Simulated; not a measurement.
# Response to strain in CdSiP2

Consider CdSiP₂ in the chalcopyrite structure (space group I-42d, No. 122).

```
CELL_PARAMETERS angstrom
     -2.86200     2.86200     5.29109
      2.86200    -2.86200     5.29109
      2.86200     2.86200    -5.29109
ATOMIC_POSITIONS crystal
  Cd 0.75000 0.25000 0.50000
  Cd 0.00000 0.00000 0.00000
  Si 0.25000 0.75000 0.50000
  Si 0.50000 0.50000 0.00000
  P  0.17061 0.12500 0.54561
  P  0.57939 0.62500 0.45439
  P  0.37500 0.82939 0.95439
  P  0.87500 0.42061 0.04561
```

Cartesian axes are those of the cell as printed.

Strains are applied to the cell and any free atomic positions relax; under stress the whole cell relaxes.

All numbers come from plane-wave PAW DFT at the PBE level (unnamed code 420 eV), no spin-orbit coupling, earlier PAW set.

Notes on the quantities. energy relative to the base: free energy F.

```csv
variant,energy relative to the base,volume per atom,electron mass
base,0 meV/atom,21.67 Å³,"0.70 mₑ along c, 0.28 mₑ across (at Γ)"
uniaxial strain ε_xx = +0.75 %,___,21.83 Å³,___
"uniaxial stress, 2 GPa tension along z",+4.1 meV/atom,21.88 Å³,"0.73 mₑ along z, 0.28 mₑ across (at Γ)"
"uniaxial stress, 0.5 GPa compression along z",+0.3 meV/atom,21.61 Å³,–
"uniaxial stress, 1 GPa tension along z",+1.1 meV/atom,21.78 Å³,"0.70 mₑ along z, 0.28 mₑ across (at Γ)"
tensor shear ε_yz = +1.20 %,+2.1 meV/atom,21.67 Å³,"0.69 mₑ along z, 0.28 mₑ across (at Γ)"
```

Problem. Some entries are withheld; estimate them.

Solution. 
- uniaxial strain ε_xx = +0.75 %, energy relative to the base: +0.4 meV/atom
- uniaxial strain ε_xx = +0.75 %, electron mass: 0.70 mₑ along z, 0.29 mₑ across (at Γ)

The levels and masses belong to the bands next to the band gap. Masses are band curvatures over ±0.01 Å⁻¹ around the edge. Beyond what the load breaks, stability against distortions was not tested.
